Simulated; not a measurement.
Worked example: self-consistent single point of VI2 (P3m1, 3 atoms in the cell) in the unnamed code.

Method of the run: PBEsol, default PAW files made with PBE (plane waves; the unnamed code).

The change in words: lattice scaled by 0.98; kpoints.mp_grid.grid: 7 7 4 → 15 15 8. Reference geometry:
```
CELL_PARAMETERS angstrom
      4.12872     0.00000     0.00000
     -2.06436     3.57558     0.00000
      0.00000     0.00000     7.14060
ATOMIC_POSITIONS crystal
  V  0.00000 0.00000 0.00700
  I  0.66667 0.33333 0.77684
  I  0.33333 0.66667 0.22316
```
Moments meant for the start (each program seeds them in its own way; μB, in the order of the atoms V I I): 2.0 0.0 0.0.

Reference input (self-consistent single point, DFT, PBEsol, plane waves, default PAW files made with PBE): basis.ecutwfc = 30.9 Ry; kpoints.mp_grid.grid = 7 7 4; hamiltonian.xc = pbesol; hamiltonian.pseudopotentials = {kind: paw} (the program's default PAW files); magnetization.spin_polarized = true; scf.occupations.method = fermi_dirac; scf.occupations.width = 0.0037 Ry. This run's input differs from it in these lines:

Unnamed-code input:
```diff
@@ -2,5 +2,5 @@
   lattice:
-    - [4.12871900, 0.00000000, 0.00000000]
-    - [-2.06436000, 3.57557600, 0.00000000]
-    - [0.00000000, 0.00000000, 7.14059800]
+    - [4.04614500, 0.00000000, 0.00000000]
+    - [-2.02307300, 3.50406400, 0.00000000]
+    - [0.00000000, 0.00000000, 6.99778600]
   atoms:
@@ -12,3 +12,3 @@
 kpoints:
-  mp_grid: { grid: [7, 7, 4] }
+  mp_grid: { grid: [15, 15, 8] }
 hamiltonian:
```

Output, abridged:

```
SCF iter   1: F=—  HF=-17751.637767 eV  |F-HF|=—  |Δ(HF+E_count)|=         —  Δρ=7.16e-2 (↑7.16e-2 ↓1.71e-2)  dr2=1.19e1  dr2_m=1.30e0  M=3.000 μB ∫|m|=3.383 μB  β_m=0.30  ethr=3.10e-3  ⟨swp⟩=7.1  Hψ=51235  notcnv=0
Mixer restart at iter 1: flushing history
all-band conjugate gradients solve this SCF's bands
preconditioner: auto → Resta (q_TF=auto, 2.409 Å⁻¹)
   [... lines left out ...]
SCF iter   9: F=—  HF=-17751.112514 eV  |F-HF|=—  |Δ(HF+E_count)|=   3.68e-6  Δρ=7.39e-6 (↑7.39e-6 ↓5.41e-6)  dr2=2.04e-7  dr2_m=8.66e-9  M=3.000 μB ∫|m|=3.238 μB  β_m=0.99  ethr=6.62e-9  ⟨swp⟩=2.0  Hψ=15816  notcnv=0  defer=437
SCF iter  10: F=-17751.112514 eV  HF=-17751.112514 eV  |F-HF|=5.64e-8  |Δ(HF+E_count)|=   5.12e-7  Δρ=2.54e-6 (↑2.54e-6 ↓2.48e-6)  dr2=3.97e-8  dr2_m=1.62e-10  M=3.000 μB ∫|m|=3.238 μB  ethr=2.13e-10  ⟨swp⟩=8.7  Hψ=62715  notcnv=0
SCF 1 converged in 10 iterations: F = -17751.112514 eV  dr2 = 3.97e-8
Magnetization: 3.0000 μB (25.0000 up, 22.0000 down)
Absolute magnetization: 3.2414 μB (∫|ρ↑−ρ↓|, with the PAW one-centre terms)
Spin contamination: 0.0321 ħ² per cell (⟨S²⟩ above its minimum at these occupations)
Per-site moments (μB) at R_I (Å): [(2.6025174208024926, 1.147991103813803), (-0.03513103039707455, 1.170454261432752), (-0.03588345387027644, 1.147991103813803)]
Free energy (F): -17751.112514 eV
Internal energy: -17751.112501 eV  (E = F + TS)
E sigma→0 (E₀):  -17751.112508 eV
Entropy (-TS):   -0.000014 eV (-0.005 meV/atom)
Fermi energy:    8.262069 eV
--- Forces (eV/Å), atoms counted from 1 ---
  atom   1  V     -0.00000000    -0.00000000    -0.27733440
  atom   2  I      0.00000000     0.00000000     0.26760034
  atom   3  I      0.00000000     0.00000000     0.00974111
--- Stress (GPa, compression-positive) ---
       -0.691981       0.000000       0.000000
       -0.000000      -0.691981       0.000000
        0.000000       0.000000      -0.905765
  P = ⅓ Tr σ = -0.7632 GPa (-7.632 kbar)
  The stress holds the Pulay correction. Without it, at fixed plane waves, as pw.x and ABINIT print it: P = -0.7884 GPa
```

The run converged in 10 iterations. Against the reference run the free energy drops by 22.8 meV/atom, the pressure goes from -2.66 to -0.76 GPa, the largest force goes from 0.580 to 0.277 eV/Å and the size of the net moment stays at 1.00 μB/atom.

The starting cell comes from a database of computed structures (which also holds hypothetical and non-ambient phases and stackings), without a prior relaxation at this level. Its lattice was rescaled by up to half a per cent. One atom was moved a little off its site on purpose. For this run, on top of that: lattice scaled by 0.98. With one magnetic atom in the cell only a parallel order is possible. The unnamed code's pressure includes its estimate of the finite-basis (Pulay) stress.

Cost on one core of a shared machine: roughly 2 min.
